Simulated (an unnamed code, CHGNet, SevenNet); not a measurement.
CaHCl (P4/nmm, No. 129; start mp-23859): properties by level of theory

```csv
level (code),lattice parameter a (Å),lattice parameter c (Å)
CHGNet 0.3.0 (CHGNet),___,8.439
CHGNet-r²SCAN (CHGNet),___,8.251
SevenNet-0 (SevenNet),3.829,6.944
PBEsol (unnamed code),___,6.754
```

**Question.** Complete the blanks.

**Answer.** 
- CHGNet 0.3.0 (CHGNet), lattice parameter a (Å): 3.710
- CHGNet-r²SCAN (CHGNet), lattice parameter a (Å): 3.702
- PBEsol (unnamed code), lattice parameter a (Å): 3.774

Caveats: the relaxation could not lower the start's symmetry, so the cell can be a saddle point above a distorted one (CHGNet 0.3.0, CHGNet-r²SCAN, SevenNet-0, PBEsol). The unnamed code's density-functional and Hartree–Fock values are scalar-relativistic unless marked +SOC, with PAW data made under PBE.

Computed values are for the static lattice.

A start named mp-… is a Materials Project structure, which can be a computed phase never made.
